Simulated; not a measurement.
Take C in the diamond structure (space group Fd-3m, No. 227; a = 3.554 Å) as the base.

Calculations: DFT with PBEsol, PAW potentials and a 420 eV plane-wave cutoff, spin-orbit coupling left out.

One change was made to it. Results:

```tsv
quantity	base	after
band gap	4.03 eV	zero
density	3.55 g/cm³	2.92 g/cm³
mixing energy against C and B both in the diamond structure, hypothetical for B (to 0.01 eV only: unlike meshes or grids)	–	-0.19 eV/atom
shortest interatomic distance	1.539 Å	1.510 Å
```

Which change produced these results?
(A) x(B) = 0.5, 6 atoms, I-4m2
(B) x(B) = 0.5, 4 atoms, R-3m
(C) x(B) = 0.625, 8 atoms, Cm

A, x(B) = 0.5, 6 atoms, I-4m2. For comparison, the band gap in the other runs: x(B) = 0.625, 8 atoms, Cm gives zero; x(B) = 0.5, 4 atoms, R-3m gives zero.

For the Cm cell, of low symmetry, the k-mesh was thinned below the usual density. These are small ordered cells, not random alloys; other orderings at the same x differ. Each relaxation kept the symmetry of its starting cell; stability was not tested. All runs were without spin polarisation, though the I-4m2 and Cm cells have odd electron counts.
